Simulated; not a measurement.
The structure below was relaxed with plane-wave PAW DFT at the PBEsol level (unnamed code 420 eV), no spin-orbit coupling, earlier PAW set, at pressure 9 GPa.

```
CELL_PARAMETERS angstrom
      4.30205     0.00000     0.00000
      0.00000     4.83993     0.00000
      0.00000     0.00000     7.25032
ATOMIC_POSITIONS crystal
  Te 0.76076 0.50575 0.37963
  Te 0.73924 0.49425 0.87963
  Te 0.26076 0.99425 0.62037
  Te 0.23924 0.00575 0.12037
  O  0.54168 0.10756 0.93824
  O  0.95832 0.89244 0.43824
  O  0.04168 0.39244 0.06176
  O  0.45832 0.60756 0.56176
  O  0.41459 0.21175 0.32354
  O  0.08541 0.78825 0.82354
  O  0.91459 0.28825 0.67646
  O  0.58541 0.71175 0.17646
```

**Question.** Find the space group and the Wyckoff positions.

**Answer.** Space group P2₁2₁2₁ (No. 19); a = 4.3021 Å, b = 4.8399 Å, c = 7.2503 Å, α = β = γ = 90.00°

| atom | site | symmetry | x | y | z |
|---|---|---|---|---|---|
| Te | 4a | 1 | 0.2392 | 0.0057 | 0.1204 |
| O | 4a | 1 | 0.0417 | 0.3924 | 0.0618 |
| O | 4a | 1 | 0.4146 | 0.2117 | 0.3235 |

**Question.** Describe the coordination.

**Answer.** The crystal has 12 atoms in its conventional cell. Conventional cell: a = 4.3021 Å, b = 4.8399 Å, c = 7.2503 Å, α = 90.00°, β = 90.00°, γ = 90.00°. Te sees 2 O at 1.918–1.932 Å and 2 O at 2.099 Å and 1 O at 2.486 Å (no clear gap to further neighbours). O1 is coordinated by 1 Te at 1.918 Å and 1 Te at 2.099 Å (bent). O2 has 1 Te at 1.932 Å and 1 Te at 2.099 Å and 1 Te at 2.486 Å (trigonal planar). (Neighbours: up to the widest gap in distance over summed covalent radii, below 1.35, at either atom.)

With Te present, leaving out spin-orbit coupling can change the band edges. Load acts through the strain it causes; cell and atoms are relaxed under it. Whether these cells are dynamically stable was not tested. Competing high-pressure phases were not computed. Along this pressure series the structure jumps between pressure 4.5 GPa and pressure 9 GPa; cells beyond that are another form of it. The cell was made from TeO$_{2}$ (space group P4_12_12, No. 92, as relaxed at zero pressure) by this change: pressure 9 GPa.
